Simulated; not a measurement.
Functionals compared on the (11-20) surface of wurtzite GaN in its 1x1 cell (cut with top plane 2 Ga + 2 N, bottom plane 2 Ga + 2 N), outermost plane spacing 1.61 Å in the ideal cut, in the program (plane waves, PAW). The structure was relaxed with PBE; the other rows are single points on it, each with its references at the same level. Cutoff 420 eV (500 eV for r2SCAN). Ionisation potential less electron affinity is the bulk band gap; PBE's edges come from a band calculation, the others move with the bulk's levels on the slab's mesh. HSE06 used the coarser mesh 3x3x1.

Slab: 32 atoms, Ga16N16, 11.3 Å thick at the start; k 5x5x1, smearing 0.025 eV, dipole-corrected; all atoms relaxed; held to the start's symmetry, so lower structures may exist; no spin, no spin-orbit, no U. These notes are the PBE run's.

```csv
functional,surface energy (J/m²),ionisation potential (eV),electron affinity (eV),rough cost of the single point
PBE,1.63,5.87,4.16,–
LDA,1.96,6.23,4.51,around 4 core-minutes (rough)
PBEsol,1.81,5.93,4.27,around 4 core-minutes (rough)
RPBE,1.46,5.71,3.96,very roughly 4 core-minutes
r2SCAN,1.89,6.10,3.99,roughly 7 core-minutes
HSE06,[?],[?],[?],about 30 core-minutes (a rough figure)
```

Q: What belongs in the gaps?

A: 
- HSE06, surface energy (J/m²): 1.81
- HSE06, ionisation potential (eV): 6.52
- HSE06, electron affinity (eV): 3.58

The program is a quantum-chemistry and plane-wave code.
